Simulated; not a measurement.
Pressure series in V2O3

Base system: V$_{2}$O$_{3}$ in the corundum structure (space group R-3c, No. 167; a = 4.7752 Å, c = 14.2339 Å (hexagonal axes); ferromagnetic).

Cell and atoms are relaxed at each pressure.

Method: PBEsol (PAW; 420 eV plane waves; spin-orbit coupling left out), earlier PAW set.

Notes on the quantities. enthalpy: H = E + PV relative to the base's energy.

```json
[
 {"case": "base", "c/a ratio": "2.981", "enthalpy": "–", "largest site moment": "0.80 μB", "shortest interatomic distance": "3.680 bohr"},
 {"case": "pressure −2 GPa", "c/a ratio": "2.976", "enthalpy": "-0.12 eV/atom", "largest site moment": "0.81 μB", "shortest interatomic distance": "3.691 bohr"},
 {"case": "pressure −1 GPa", "c/a ratio": "2.978", "enthalpy": "-0.06 eV/atom", "largest site moment": "0.80 μB", "shortest interatomic distance": "3.686 bohr"},
 {"case": "pressure 0.9 GPa", "c/a ratio": "(withheld)", "enthalpy": "+0.05 eV/atom", "largest site moment": "0.79 μB", "shortest interatomic distance": "(withheld)"},
 {"case": "pressure 2.1 GPa", "c/a ratio": "2.986", "enthalpy": "+0.12 eV/atom", "largest site moment": "0.79 μB", "shortest interatomic distance": "3.669 bohr"},
 {"case": "pressure 4.5 GPa", "c/a ratio": "2.992", "enthalpy": "+0.26 eV/atom", "largest site moment": "0.78 μB", "shortest interatomic distance": "3.658 bohr"},
 {"case": "pressure 9 GPa", "c/a ratio": "3.003", "enthalpy": "+0.52 eV/atom", "largest site moment": "0.76 μB", "shortest interatomic distance": "3.637 bohr"},
 {"case": "pressure 15 GPa", "c/a ratio": "3.018", "enthalpy": "+0.85 eV/atom", "largest site moment": "0.74 μB", "shortest interatomic distance": "3.611 bohr"},
 {"case": "pressure 22.5 GPa", "c/a ratio": "3.038", "enthalpy": "+1.26 eV/atom", "largest site moment": "0.70 μB", "shortest interatomic distance": "3.582 bohr"},
 {"case": "pressure 30 GPa", "c/a ratio": "3.059", "enthalpy": "+1.67 eV/atom", "largest site moment": "0.64 μB", "shortest interatomic distance": "3.556 bohr"}
]
```

Q: Fill in the withheld entries from the trend.

A: 
- pressure 0.9 GPa, c/a ratio: 2.983
- pressure 0.9 GPa, shortest interatomic distance: 3.676 bohr

The magnetic state is the one reached from the starting moments; the real material's order can differ, and small cells can't hold many antiferromagnetic ones. Load acts through the strain it causes; cell and atoms are relaxed under it. Stability against distortions was not tested. Competing high-pressure phases were not computed. No Hubbard U is applied, and correlation can decide whether such a compound is a metal. The base started in P-1 and relaxed to R-3c at this level.
